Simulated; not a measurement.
Input:

End structure of O on the unreconstructed (0001) surface of MoP (top plane Mo), one in a 1x1 cell, started at the site 'bridge Mo-Mo (span 3.2 Å)':

```xyz
8
Lattice="3.2423 0.0000 0.0000 -1.6211 2.8079 0.0000 0.0000 0.0000 29.0000" Properties=species:S:1:pos:R:3 pbc="T T T"
Mo     0.0000     0.0000     9.8026
P      1.6211     0.9360    11.2204
Mo     0.0000     0.0000    12.8981
P      1.6202     0.9354    14.5025
Mo    -0.0012    -0.0007    16.1001
P      1.6162     0.9331    17.7449
Mo    -0.0068    -0.0039    19.3191
O      1.6136     0.9316    20.3894
```

Set-up: 8 atoms, 9.4 Å thick at the start under the adsorbate (thin: gaps and levels are the slab's own); mesh 10x10x1; 0.1 eV smearing; dipole correction on; 3 atoms held, the rest relaxed; symmetry of the start imposed; no spin, no spin-orbit, no U, no dispersion correction.

More negative is more strongly bound.

Task: Predict the change of the work function from PBE.

Result: 2.39 eV

Task: What adsorption energy against ½ O2(g) does PBE give?

Result: -3.67 eV

Task: What is the computed work function of the top face (PBE)?

Result: 6.52 eV
